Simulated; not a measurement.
Consider a periodic stack without vacuum, rutile IrO2 (1 1 0) on tetragonal KNbO3 (0 0 1) (film strained to the substrate, started from cuts of the bulks and a machine-learned relaxation; slabs K20Nb20O60 and Ir16O40, which can lie off the formulas): substrate slab K20Nb20O60, film Ir16O40, surface cells [[-2, 1], [-1, -2]] and [[-2, 1], [-2, -1]], film strained by -1.4 and -0.7 %, outermost planes NbO/KO and O/O as cut, which need not be the usual terminations and can put a slab off its formula. Its start:

```yaml
crystal:
  lattice:
    - [8.92890, 0.00000, 0.00768]
    - [0.00000, 8.92890, 0.00745]
    - [-2.65628, -2.80571, 26.44289]
  atoms:
    - { symbol: K, position: [0.53876, 0.54267, 0.12218] }
    - { symbol: K, position: [0.73994, 0.14504, 0.12183] }
    - { symbol: K, position: [0.14152, 0.34092, 0.12159] }
    - { symbol: K, position: [0.33773, 0.94776, 0.12195] }
    - { symbol: K, position: [0.93904, 0.74618, 0.12265] }
    - { symbol: Nb, position: [0.61611, 0.82066, 0.04776] }
    - { symbol: Nb, position: [0.81812, 0.41891, 0.04741] }
    - { symbol: Nb, position: [0.21523, 0.62056, 0.04790] }
    - { symbol: Nb, position: [0.41640, 0.21874, 0.04394] }
    - { symbol: Nb, position: [0.01608, 0.01801, 0.04413] }
    - { symbol: O, position: [0.41755, 0.72741, 0.03808] }
    - { symbol: O, position: [0.62164, 0.32804, 0.03703] }
    - { symbol: O, position: [0.01617, 0.52737, 0.03700] }
    - { symbol: O, position: [0.22084, 0.12887, 0.04195] }
    - { symbol: O, position: [0.81392, 0.93016, 0.03691] }
    - { symbol: O, position: [0.72189, 0.63044, 0.04100] }
    - { symbol: O, position: [0.92018, 0.22775, 0.03783] }
    - { symbol: O, position: [0.31816, 0.43193, 0.03990] }
    - { symbol: O, position: [0.51792, 0.02538, 0.03587] }
    - { symbol: O, position: [0.11821, 0.82456, 0.03764] }
    - { symbol: O, position: [0.63696, 0.84934, 0.11747] }
    - { symbol: O, position: [0.84079, 0.44474, 0.11739] }
    - { symbol: O, position: [0.23597, 0.64808, 0.11782] }
    - { symbol: O, position: [0.44552, 0.24646, 0.11509] }
    - { symbol: O, position: [0.03567, 0.04267, 0.11506] }
    - { symbol: K, position: [0.58623, 0.59244, 0.28413] }
    - { symbol: K, position: [0.78628, 0.19312, 0.28381] }
    - { symbol: K, position: [0.18697, 0.39258, 0.28391] }
    - { symbol: K, position: [0.38600, 0.99379, 0.28382] }
    - { symbol: K, position: [0.98668, 0.79364, 0.28408] }
    - { symbol: Nb, position: [0.66287, 0.86810, 0.20543] }
    - { symbol: Nb, position: [0.86334, 0.46804, 0.20526] }
    - { symbol: Nb, position: [0.26293, 0.66796, 0.20520] }
    - { symbol: Nb, position: [0.46299, 0.26788, 0.20387] }
    - { symbol: Nb, position: [0.06285, 0.06792, 0.20412] }
    - { symbol: O, position: [0.46173, 0.77005, 0.19662] }
    - { symbol: O, position: [0.66198, 0.37052, 0.19655] }
    - { symbol: O, position: [0.06159, 0.57047, 0.19695] }
    - { symbol: O, position: [0.26113, 0.16951, 0.19473] }
    - { symbol: O, position: [0.86142, 0.96976, 0.19630] }
    - { symbol: O, position: [0.76234, 0.66985, 0.19627] }
    - { symbol: O, position: [0.96236, 0.26984, 0.19621] }
    - { symbol: O, position: [0.36190, 0.46974, 0.19566] }
    - { symbol: O, position: [0.56259, 0.06971, 0.19663] }
    - { symbol: O, position: [0.16269, 0.86977, 0.19653] }
    - { symbol: O, position: [0.68492, 0.89167, 0.27557] }
    - { symbol: O, position: [0.88439, 0.49222, 0.27549] }
    - { symbol: O, position: [0.28515, 0.69138, 0.27547] }
    - { symbol: O, position: [0.48259, 0.29219, 0.27421] }
    - { symbol: O, position: [0.08523, 0.09262, 0.27442] }
    - { symbol: K, position: [0.63465, 0.64400, 0.44811] }
    - { symbol: K, position: [0.83513, 0.24410, 0.44955] }
    - { symbol: K, position: [0.23414, 0.44260, 0.44872] }
    - { symbol: K, position: [0.43509, 0.04490, 0.44952] }
    - { symbol: K, position: [0.03526, 0.84556, 0.44850] }
    - { symbol: Nb, position: [0.71047, 0.91897, 0.36662] }
    - { symbol: Nb, position: [0.91069, 0.51827, 0.36647] }
    - { symbol: Nb, position: [0.31057, 0.71873, 0.36644] }
    - { symbol: Nb, position: [0.51070, 0.31822, 0.36653] }
    - { symbol: Nb, position: [0.11063, 0.11863, 0.36644] }
    - { symbol: O, position: [0.50811, 0.81611, 0.35659] }
    - { symbol: O, position: [0.70762, 0.41581, 0.35634] }
    - { symbol: O, position: [0.10790, 0.61599, 0.35662] }
    - { symbol: O, position: [0.30795, 0.21597, 0.35632] }
    - { symbol: O, position: [0.90803, 0.01599, 0.35646] }
    - { symbol: O, position: [0.80803, 0.71626, 0.35712] }
    - { symbol: O, position: [0.00790, 0.31569, 0.35615] }
    - { symbol: O, position: [0.40812, 0.51597, 0.35684] }
    - { symbol: O, position: [0.60774, 0.11595, 0.35594] }
    - { symbol: O, position: [0.20772, 0.91604, 0.35619] }
    - { symbol: O, position: [0.73034, 0.94302, 0.43602] }
    - { symbol: O, position: [0.93144, 0.53823, 0.43585] }
    - { symbol: O, position: [0.33093, 0.74186, 0.43580] }
    - { symbol: O, position: [0.53189, 0.33831, 0.43586] }
    - { symbol: O, position: [0.13150, 0.14086, 0.43576] }
    - { symbol: K, position: [0.68347, 0.70093, 0.62206] }
    - { symbol: K, position: [0.87962, 0.29216, 0.61627] }
    - { symbol: K, position: [0.28147, 0.49332, 0.62814] }
    - { symbol: K, position: [0.49070, 0.10626, 0.61705] }
    - { symbol: K, position: [0.09292, 0.89788, 0.62602] }
    - { symbol: Nb, position: [0.76011, 0.96803, 0.53162] }
    - { symbol: Nb, position: [0.95938, 0.57161, 0.53103] }
    - { symbol: Nb, position: [0.35842, 0.76847, 0.53095] }
    - { symbol: Nb, position: [0.55823, 0.37265, 0.53174] }
    - { symbol: Nb, position: [0.15953, 0.17017, 0.53283] }
    - { symbol: O, position: [0.55615, 0.86675, 0.52061] }
    - { symbol: O, position: [0.75606, 0.46620, 0.52056] }
    - { symbol: O, position: [0.15541, 0.66603, 0.51892] }
    - { symbol: O, position: [0.35597, 0.26601, 0.52108] }
    - { symbol: O, position: [0.95649, 0.06733, 0.52083] }
    - { symbol: O, position: [0.85482, 0.76591, 0.51779] }
    - { symbol: O, position: [0.05612, 0.36668, 0.52183] }
    - { symbol: O, position: [0.45565, 0.56573, 0.51791] }
    - { symbol: O, position: [0.65668, 0.16750, 0.52308] }
    - { symbol: O, position: [0.25639, 0.96694, 0.52123] }
    - { symbol: O, position: [0.78402, 0.98280, 0.60027] }
    - { symbol: O, position: [0.97781, 0.60011, 0.59943] }
    - { symbol: O, position: [0.37953, 0.78386, 0.59933] }
    - { symbol: O, position: [0.57547, 0.40048, 0.60040] }
    - { symbol: O, position: [0.18022, 0.19084, 0.60157] }
    - { symbol: Ir, position: [0.01266, 0.48177, 0.76398] }
    - { symbol: Ir, position: [0.76212, 0.23182, 0.76348] }
    - { symbol: Ir, position: [0.51275, 0.98189, 0.76428] }
    - { symbol: Ir, position: [0.26209, 0.73265, 0.76429] }
    - { symbol: Ir, position: [0.13959, 0.10813, 0.76850] }
    - { symbol: Ir, position: [0.88948, 0.85736, 0.76673] }
    - { symbol: Ir, position: [0.63801, 0.60619, 0.76562] }
    - { symbol: Ir, position: [0.38871, 0.35702, 0.76751] }
    - { symbol: O, position: [0.48292, 0.97041, 0.69702] }
    - { symbol: O, position: [0.22810, 0.72600, 0.69673] }
    - { symbol: O, position: [0.98666, 0.47098, 0.69653] }
    - { symbol: O, position: [0.72805, 0.22170, 0.69586] }
    - { symbol: O, position: [0.98393, 0.25936, 0.76268] }
    - { symbol: O, position: [0.73475, 0.00971, 0.76300] }
    - { symbol: O, position: [0.48373, 0.75940, 0.76287] }
    - { symbol: O, position: [0.23421, 0.51003, 0.76298] }
    - { symbol: O, position: [0.29483, 0.95570, 0.77345] }
    - { symbol: O, position: [0.04416, 0.70512, 0.77288] }
    - { symbol: O, position: [0.79397, 0.45480, 0.77176] }
    - { symbol: O, position: [0.54485, 0.20529, 0.77286] }
    - { symbol: O, position: [0.25495, 0.21305, 0.72348] }
    - { symbol: O, position: [0.00717, 0.96543, 0.72255] }
    - { symbol: O, position: [0.75532, 0.71501, 0.72115] }
    - { symbol: O, position: [0.50050, 0.46348, 0.72136] }
    - { symbol: Ir, position: [0.80900, 0.75769, 0.88853] }
    - { symbol: Ir, position: [0.56044, 0.50956, 0.88935] }
    - { symbol: Ir, position: [0.31169, 0.25823, 0.89173] }
    - { symbol: Ir, position: [0.05634, 0.00948, 0.89107] }
    - { symbol: Ir, position: [0.93456, 0.38470, 0.88751] }
    - { symbol: Ir, position: [0.68300, 0.13592, 0.88694] }
    - { symbol: Ir, position: [0.43258, 0.88564, 0.88750] }
    - { symbol: Ir, position: [0.18377, 0.63444, 0.88727] }
    - { symbol: O, position: [0.27246, 0.25355, 0.81677] }
    - { symbol: O, position: [0.02404, 0.00166, 0.81592] }
    - { symbol: O, position: [0.77145, 0.75068, 0.81248] }
    - { symbol: O, position: [0.52226, 0.50280, 0.81342] }
    - { symbol: O, position: [0.77744, 0.53454, 0.87807] }
    - { symbol: O, position: [0.52761, 0.28711, 0.88022] }
    - { symbol: O, position: [0.27521, 0.03608, 0.88334] }
    - { symbol: O, position: [0.02679, 0.78552, 0.87990] }
    - { symbol: O, position: [0.09006, 0.23254, 0.89471] }
    - { symbol: O, position: [0.83396, 0.97983, 0.88910] }
    - { symbol: O, position: [0.58735, 0.73178, 0.88944] }
    - { symbol: O, position: [0.33962, 0.48169, 0.89278] }
    - { symbol: O, position: [0.05162, 0.48796, 0.83948] }
    - { symbol: O, position: [0.80167, 0.23929, 0.83917] }
    - { symbol: O, position: [0.54762, 0.99096, 0.83932] }
    - { symbol: O, position: [0.29919, 0.73991, 0.83948] }
    - { symbol: O, position: [0.06725, 0.52909, 0.93121] }
    - { symbol: O, position: [0.81400, 0.28177, 0.93107] }
    - { symbol: O, position: [0.56796, 0.02788, 0.93050] }
    - { symbol: O, position: [0.31530, 0.77899, 0.93082] }
    - { symbol: O, position: [0.84316, 0.75679, 0.95407] }
    - { symbol: O, position: [0.59976, 0.51668, 0.95512] }
    - { symbol: O, position: [0.36254, 0.24823, 0.95882] }
    - { symbol: O, position: [0.06091, 0.01589, 0.95915] }
```

The start was prepared with a machine-learned potential, and the result is one local minimum, with the in-plane cell held and forces under 0.04 eV/Å; the film can end far from its bulk form.

Level of theory: PBE (plane waves to 420 eV, PAW). Scalar-relativistic, without spin–orbit coupling; the runs are not spin-polarised; PBE gaps are too small against experiment. Its k-point mesh 3×3×1, Fermi–Dirac width 0.05 eV.

Question: Predict the relaxed interface.

Answer: 
| Item | Value |
|---|---|
| interface area | 79.7 Å² |
| period | 26.92 Å |
| heights between the nearest atoms of the two slabs at the two interfaces | 1.92 and 2.11 Å |
| K–O contacts across the interfaces within 1.22 times the sum of covalent radii | 9, mean 2.86 Å |
| Nb–O contacts across the interfaces within 1.22 times the sum of covalent radii | 2, mean 2.33 Å |
| Ir–K contacts across the interfaces within 1.22 times the sum of covalent radii | 1, mean 4.13 Å |
